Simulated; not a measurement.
BN, response to strain

Start from BN in the wurtzite structure (space group P6_3mc, No. 186; a = 2.555 Å, c = 4.225 Å).

Strains are applied to the cell and any free atomic positions relax.

All numbers come from PBE (PAW, without spin-orbit coupling).

| change | band gap | electron mass | volume per atom | width of the top valence band |
|---|---|---|---|---|
| base | 5.23 eV | 0.31 mₑ along c, 0.51 mₑ across (at K) | 5.97 Å³ | 5.37 eV |
| isotropic strain +0.60 % | 5.26 eV | 0.31 mₑ along c, 0.52 mₑ across (at K) | 6.08 Å³ | 5.27 eV |
| isotropic strain +1.20 % | 5.30 eV | 0.31 mₑ along c, 0.53 mₑ across (at K) | 6.19 Å³ | 5.17 eV |
| isotropic strain +1.80 % | 5.33 eV | 0.32 mₑ along c, 0.53 mₑ across (at K) | 6.30 Å³ | 5.07 eV |
| isotropic strain +2.40 % | 5.36 eV | 0.32 mₑ along c (at K) | 6.41 Å³ | 4.98 eV |
| isotropic strain +3.00 % | 5.39 eV | 0.32 mₑ along c, 0.54 mₑ across (at K) | 6.52 Å³ | 4.88 eV |

Masses are band curvatures over ±0.01 Å⁻¹ around the edge. No phonon test of stability was made.
